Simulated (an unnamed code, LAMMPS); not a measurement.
Amorphous carbon, 512 atoms, cooled at 50 K/ps under 3 GPa. Cell 16.66 × 16.66 × 16.66 Å, C512, 512 atoms. Prepared with Erhart-Albe potential (SiC_Erhart-Albe.tersoff) in LAMMPS: heated to 4700 K at 1.8 g/cm3, cooled to 500 K at 50 K/ps under 3 GPa, released and minimised. 

Basis: localised support functions (accuracy medium) on a full density matrix. k-points: zone centre alone; occupations: Fermi-Dirac, 0.050 eV; spin polarisation not allowed. Spin-orbit coupling is left out.

Geometry partly relaxed: the largest remaining force component is 1.400 eV/Å.

### Question
Give the energy, gap and bonding at the level PBE, support functions at accuracy medium on the grid of 420 eV (unnamed code).

### Answer

* **energy over the perfect crystal(s), per atom**: 0.687 eV/atom
* **electronic character of the cell**: no gap resolved at this smearing
* **coordination (neighbours within 1.694 Å)**: 2.7 % 2-fold, 87.5 % 3-fold, 9.8 % 4-fold
* **C-C bonds, mean ± spread**: 1.482 ± 0.068 Å
* **bond angles, mean ± spread**: 117.3° ± 10.6°
* **pressure**: -7.26 GPa
